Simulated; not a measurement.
The reference is LiCl in the rock salt structure (space group Fm-3m, No. 225).

```
LiCl
1.0
    0.00000     2.53210     2.53210
    2.53210     0.00000     2.53210
    2.53210     2.53210     0.00000
Li Cl
1 1
Direct
  0.00000   0.00000   0.00000
  0.50000   0.50000   0.50000
```

Cartesian axes are those of the cell as printed.

Method: Kohn–Sham DFT with the PBEsol functional, run with PAW and 420 eV plane waves, no spin-orbit coupling.

For the base:

| Item | Result |
|---|---|
| Electron mass | 0.46 mₑ (at Γ) |
| Shortest interatomic distance | 253.2 pm |
| Valley order | Γ 6.35 eV; L along ⟨111⟩ 6.58 eV; X along ⟨100⟩ 7.78 eV |

One thing is altered: tensile biaxial strain of 2.50 % in the plane normal to [111], as in epitaxy on a mismatched substrate; the out-of-plane cell vector and the atoms relax.

Task: What happens to the electron mass?

Result: The electron mass goes from 0.46 mₑ (at Γ) to 0.47 mₑ out of plane, 0.44 mₑ in plane (at Γ).

Task: What does the calculation give for the shortest interatomic distance after the change?

Result: The shortest interatomic distance increases by 3.2 pm, from 253.2 pm to 256.4 pm.

Task: Estimate the effect on the out-of-plane strain.

Result: The out-of-plane strain is -1.31 %.

Task: What does the calculation give for the valley order after the change?

Result: The valley order (the lowest conduction-band minima on the path, energy above the VBM, named in the base's zone) changes from Γ 6.35 eV; L along ⟨111⟩ 6.58 eV; X along ⟨100⟩ 7.78 eV to Γ 5.98 eV; L along [111] 6.22 eV; L along [1-11] 6.45 eV.

The levels and masses belong to the bands next to the band gap. Effective masses come from finite differences of ±0.01 Å⁻¹. No phonon test of stability was made.
